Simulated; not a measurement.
Consider ZrIr₂ in the cubic Laves (MgCu2 type) structure (space group Fd-3m, No. 227; a = 7.346 Å).

The other end (x = 1) is ZrRe₂ in the cubic Laves (MgCu2 type) structure (space group Fd-3m, No. 227; a hypothetical phase, not in the database extracts checked): 17.08 Å³/atom, gap zero; this end may not be an ambient phase.

Level of theory: DFT with PBEsol, PAW potentials and a 420 eV plane-wave cutoff, scalar-relativistic without spin-orbit coupling.

Before the change:

The volume per atom comes out as 16.52 Å³.

It is then changed as follows: a fraction x = 0.5 of the Ir sites is given to Re, ordered in a cell of 12 atoms (starting symmetry C2/m) and fully relaxed.

Tabulated Pauling electronegativity and covalent radius: Ir 2.20, 1.41 Å; Re 1.90, 1.51 Å.

Starting cell:

```yaml
crystal:
  lattice:
    - [-3.69381, 3.69381, 0.00000]
    - [-3.69381, 0.00000, -3.69381]
    - [-7.38762, -3.69381, 3.69381]
  atoms:
    - { symbol: Zr, position: [0.75000, 0.75000, 0.75000] }
    - { symbol: Zr, position: [0.25000, 0.25000, 0.25000] }
    - { symbol: Zr, position: [0.12500, 0.12500, 0.62500] }
    - { symbol: Zr, position: [0.62500, 0.62500, 0.12500] }
    - { symbol: Ir, position: [0.68750, 0.18750, 0.93750] }
    - { symbol: Ir, position: [0.18750, 0.68750, 0.43750] }
    - { symbol: Re, position: [0.43750, 0.43750, 0.68750] }
    - { symbol: Re, position: [0.93750, 0.93750, 0.18750] }
    - { symbol: Ir, position: [0.18750, 0.18750, 0.93750] }
    - { symbol: Re, position: [0.68750, 0.68750, 0.43750] }
    - { symbol: Ir, position: [0.18750, 0.68750, 0.93750] }
    - { symbol: Re, position: [0.68750, 0.18750, 0.43750] }
```

Q: What does the calculation give for the mixing energy after the change?

A: The mixing energy amounts to -0.04 eV/atom (to 0.01 eV only: unlike meshes or grids) (against an end that may be hypothetical).

Q: What does the calculation give for the volume per atom after the change?

A: The volume per atom increases by 0.24 Å³ (16.52 Å³ → 16.76 Å³).

These are small ordered cells, not random alloys; other orderings at the same x differ. With Ir and Re present, leaving out spin-orbit coupling can change the bands near the Fermi level of these metals. Stability against distortions was not tested. The final runs are not spin-polarised.
